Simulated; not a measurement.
For ZnS (model structure, started from the litharge type, P4/nmm, No. 129, 4 atoms in the cell), PBE (plane waves, PAW) gives:

equilibrium lattice constant a: 4.793 Å
c axis length: 5.534 Å
enthalpy of formation: -0.260 eV/atom

### Question
What does PBE-D3(BJ) (PAW) give for the same quantities?

### Answer

- lattice constant a: 4.725 Å (drops by 1.4 %)
- lattice parameter c: 3.871 Å (shrinks by 30 %)
- formation enthalpy: -0.188 eV/atom (moves by +0.072 eV/atom)

Changes are worked out from the printed values.

Unless a cell is named, each level is at its own relaxed cell (PBE 31.79, PBE-D3(BJ) 21.61 Å³/atom).

The program's density-functional and Hartree–Fock values are scalar-relativistic unless marked +SOC, with PAW data made under PBE.

A model structure was made by putting elements into a prototype or built by hand; it is no filed structure, need not be a known phase, and can be a saddle point held by its symmetry.
